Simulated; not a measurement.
**(CaS)7/(LiBr)7 rock salt (110) superlattice on BaO**

A (110) superlattice of 7 layers of CaS and 7 of LiBr (both in the rock salt type), in-plane lattice that of BaO; the cell holds Ca7S7Li7Br7.

The numbers are results of PBE (plane waves to 420 eV, PAW), not measurements. Scalar-relativistic, without spin–orbit coupling; PBE gaps are too small against experiment. Its k-point mesh 6×4×1, Fermi–Dirac width 0.01 eV.

```
Property                                                                                                                                                                              Result
-----------------------------------------------------------------------  -------------------------------------------------------------------------------------------------------------------
period                                                                                                                                                                               28.10 Å
in-plane lattice vector                                                                                                                                                              3.941 Å
strain of bulk CaS held on this lattice, in plane and along the normal                                                                                                 -2.42 %, then +1.54 %
strain of bulk LiBr held on this lattice, in plane and along the normal                                                                                                +1.16 %, then -0.61 %
PBE gap of the superlattice over the mesh and listed points off it                                                                                                                   2.46 eV
band offsets                                                             not given, since the middle of a layer isn't like its bulk (the averaged potential bends, or planes rumple or pair)
```

```
CELL_PARAMETERS angstrom
      3.94120     0.00000     0.00000
      0.00000     5.57372     0.00000
      0.00000     0.00000    28.09899
ATOMIC_POSITIONS crystal
  Ca 0.00000 0.00000 0.00479
  S  0.00000 0.50000 0.00161
  Ca 0.50000 0.50000 0.07400
  S  0.50000 0.00000 0.07528
  Ca 0.00000 0.00000 0.14855
  S  0.00000 0.50000 0.14804
  Ca 0.50000 0.50000 0.22109
  S  0.50000 0.00000 0.22109
  Ca 0.00000 0.00000 0.29364
  S  0.00000 0.50000 0.29415
  Ca 0.50000 0.50000 0.36819
  S  0.50000 0.00000 0.36691
  Ca 0.00000 0.00000 0.43740
  S  0.00000 0.50000 0.44058
  Li 0.50000 0.50000 0.49880
  Br 0.50000 0.00000 0.51543
  Li 0.00000 0.00000 0.58861
  Br 0.00000 0.50000 0.58272
  Li 0.50000 0.50000 0.64933
  Br 0.50000 0.00000 0.65251
  Li 0.00000 0.00000 0.72109
  Br 0.00000 0.50000 0.72109
  Li 0.50000 0.50000 0.79286
  Br 0.50000 0.00000 0.78968
  Li 0.00000 0.00000 0.85358
  Br 0.00000 0.50000 0.85946
  Li 0.50000 0.50000 0.94339
  Br 0.50000 0.00000 0.92675
```
